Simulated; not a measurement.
Amorphous carbon (C150)

Preparation: random packing, a CHGNet melt and quench, and a DFT relaxation. The hot cell started wider than the set density and was brought back towards it in steps. It is the lowest in DFT energy of 4 quenches. It is a model cell: composition and starting density were chosen by hand, and all elements were melted together. No dispersion term was used.

All values below come from PBE, scalar-relativistic without spin-orbit coupling (plane waves to 420 eV, PAW). Geometry, pressure, stress and energy are those of the PBE run. Its sampling: a 2×2×2 Γ-centred mesh; Fermi-Dirac width 0.05 eV; no spin polarisation. The levels at the Fermi energy are partly filled. A closed spacing in one fast-quenched cell at PBE doesn't show the material to be a metal.

| Item | Value |
|---|---|
| Number of atoms in the cell | 150 |
| Density (held, not predicted) | 2.52 g/cm³ |
| Volume per atom | 7.92 Å³ |
| Pressure on a 2×2×2 Γ-centred mesh | 4.97 GPa |
| Largest force and stress component on that mesh (the relaxation ran on one k-point at (1/4, 1/4, 1/4)) | 0.17 eV/Å and 5.0 GPa |
| Energy relative to graphite (lowest mix at this level among the phases computed, not always the ambient ones) | 699 meV/atom |
| Gap on a 2×2×2 Γ-centred mesh (PBE) | within the smearing (under twice its width) |

Neighbours within C-C 1.82 Å count as bonded.

```json
{
  "Mean coordination of C": "3.23 (116 with 3, 34 with 4)",
  "Mean C-C bond": "1.473 Å (spread 0.080 Å, 242 counted)",
  "Bond angle at C": "mean 115.1°, spread 13.4°"
}
```

Its density started from a set value of 2.58 g/cm³. The simulated quench (nominally 1600 K/ps over its main leg) is rapid and tends to freeze in more defects than a deposited or slowly cooled glass has. A cell of this size samples the disorder only roughly. The volume was held where the preparation left it and the shape relaxed, at a PBE pressure of 5.0 GPa. Stress components on the final sampling reach 5.0 GPa. On a 2×2×2 Γ-centred mesh force components of up to 0.17 eV/Å stay, since the relaxation ran on one k-point at (1/4, 1/4, 1/4).
